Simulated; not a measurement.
# PBE against r2SCAN: Li

Consider Li in the bcc (W type) structure (space group Im-3m, No. 229; a = 3.4348 Å).

(Cell as relaxed with PBE.)

Levels (PAW, earlier PAW set): PBE (420 eV, no spin-orbit coupling); r2SCAN (500 eV, without spin-orbit coupling).

Each level relaxes its own structure.

```tsv
quantity	PBE	r2SCAN
volume per atom	20.26 Å³	21.00 Å³
lattice parameter a	3.435 Å	3.476 Å
band gap	zero	zero
```

PBE's volume per atom lies 0.74 Å³ below r2SCAN's (3.5 %); PBE's lattice parameter a lies 0.041 Å below r2SCAN's (1.2 %); the two agree on the band gap. Neither level is exact; r2SCAN is the comparison here, not a measurement.

No phonon test of stability was made.
